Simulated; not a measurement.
The parent structure is Ni₃Sn (space group P6_3/mmc, No. 194; a = 5.2313 Å, c = 4.1926 Å; non-magnetic). Axes: x lies along a and z along c of the hexagonal cell.

Calculations: PBEsol (PAW, no SOC).

Base values:

```
Quantity                         Value
-----------------------------  -------
Shortest interatomic distance  2.503 Å
Pressure                       0.0 GPa
Band gap                          zero
```

Modification: compressive biaxial strain of 4.32 % in the plane normal to [001], as in epitaxy on a mismatched substrate; the out-of-plane cell vector and the atoms relax.

Question: Predict the new shortest interatomic distance.

Answer: The shortest interatomic distance decreases by 0.077 Å, from 2.503 Å to 2.426 Å.

Question: Estimate the effect on the pressure.

Answer: The pressure (mean of the normal stresses, compression positive) goes from zero to 13.0 GPa.

Question: How does this affect the band gap?

Answer: The band gap stays zero.

Without a gap, meshes like the base's 10×10×11 leave anisotropic stresses uncertain by several tenths of a GPa, and small strain energies with them. Whether these cells are dynamically stable was not tested. Starting moments died away, wholly or in part, for the base; another magnetic solution may exist. The final runs are not spin-polarised.
